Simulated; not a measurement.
Take BaAg$_{2}$GeS$_{4}$ (space group I-42m, No. 121) as the base.

```
CELL_PARAMETERS angstrom
     -3.36319     3.36319     4.02520
      3.36319    -3.36319     4.02520
      3.36319     3.36319    -4.02520
ATOMIC_POSITIONS crystal
  Ge 0.50000 0.50000 0.00000
  Ag 0.75000 0.25000 0.50000
  Ag 0.25000 0.75000 0.50000
  S  0.53375 0.53375 0.38351
  S  0.46625 0.84976 0.00000
  S  0.15024 0.15024 0.61649
  S  0.84976 0.46625 0.00000
  Ba 0.00000 0.00000 0.00000
```

Cartesian axes are those of the cell as printed.

The values are results of Kohn–Sham DFT with the PBEsol functional, run with PAW and 420 eV plane waves, no spin-orbit coupling, not measurements.

Now apply this change: the cell is stretched by 1.50 % along z with no lateral relaxation, atoms relaxed at fixed cell.

Task: Predict the stress tensor and what it implies for the stiffness.

Result: Stress of the strained cell less that of the base (GPa, compression positive):
```
  -0.60    0.00    0.00
   0.00   -0.60    0.00
   0.00    0.00   -0.73
```

Then −Δσ_ii/ε with ε = 0.0150 gives secant stiffness values (nonlinear terms included at this strain): C33 ≈ 49 GPa, C13 ≈ 40 GPa and C23 ≈ 40 GPa.

Whether these cells are dynamically stable was not tested.
